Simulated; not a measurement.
# Response to strain in TlBiS2

The reference is TlBiS₂ (space group R-3m, No. 166).

```yaml
crystal:
  lattice:
    - [2.07859, 1.20008, 7.44473]
    - [-2.07859, 1.20008, 7.44473]
    - [0.00000, -2.40015, 7.44473]
  atoms:
    - { symbol: Tl, position: [0.50000, 0.50000, 0.50000] }
    - { symbol: Bi, position: [0.00000, 0.00000, 0.00000] }
    - { symbol: S, position: [0.26316, 0.26316, 0.26316] }
    - { symbol: S, position: [0.73684, 0.73684, 0.73684] }
```

Cartesian axes are those of the cell as printed.

Strains are applied to the cell and any free atomic positions relax; under biaxial strain the out-of-plane vector relaxes too.

All numbers come from PBE, no SOC.

```json
[
 {"biaxial strain, plane normal [001], relaxed out of plane (%)": "0", "band gap (eV)": "0.50"},
 {"biaxial strain, plane normal [001], relaxed out of plane (%)": "0.6", "band gap (eV)": "0.47"},
 {"biaxial strain, plane normal [001], relaxed out of plane (%)": "1.2", "band gap (eV)": "?"},
 {"biaxial strain, plane normal [001], relaxed out of plane (%)": "1.8", "band gap (eV)": "0.42"},
 {"biaxial strain, plane normal [001], relaxed out of plane (%)": "2.4", "band gap (eV)": "0.40"},
 {"biaxial strain, plane normal [001], relaxed out of plane (%)": "3", "band gap (eV)": "0.37"}
]
```

**Question.** Fit E_g = E₀ + Dε (ε in %) to the rows shown and predict the withheld row.

**Answer.** Least squares on the printed values gives E₀ = 0.50 eV, D = -42.2 meV per % of strain (largest residual 0.00 eV); this predicts 0.45 eV, and the run gives 0.45 eV, in agreement.

Spin-orbit coupling, missing from the scalar runs, can matter with Bi and Tl. No phonon test of stability was made.
